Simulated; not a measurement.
Consider a (11-20) superlattice of 7 layers of GaP and 7 of CdO (both in the wurtzite type), in-plane lattice that of GaP; the cell holds Ga14P14Cd14O14 (GaP and CdO held in this type, which need not be the stable form).

Values marked by level come from PBE (plane waves to 420 eV, PAW); HSE06 (plane waves to 420 eV, PAW). Geometries and values that name no level are of the first. Spin–orbit coupling is left out; PBE gaps are too small against experiment. Its k-point mesh 5×5×2, Fermi–Dirac width 0.01 eV. HSE06 ran on meshes of its own (3×3×1); its edges and gaps are taken over the mesh and over extra points off it, mostly where PBE has its edges.

Predict its period and gap.

The period is 25.25 Å and the in-plane lattice vector is 6.722 Å. The strain of bulk CdO held on this lattice, in plane and along the normal is +5.76 and +10.34 %, then -8.28 % and the PBE gap of the superlattice over the mesh and listed points off it is 0.06 eV. The band offsets is not given, since the middle of a layer isn't like its bulk (the averaged potential bends, or planes rumple or pair) and the HSE06 gap of the superlattice over the mesh and listed points off it is under 0.05 eV. Both gaps are close to zero and are upper bounds from few k-points: bands may still cross between these, so the superlattice may be a semimetal at either level, and the two values don't show that HSE06 narrows the gap.
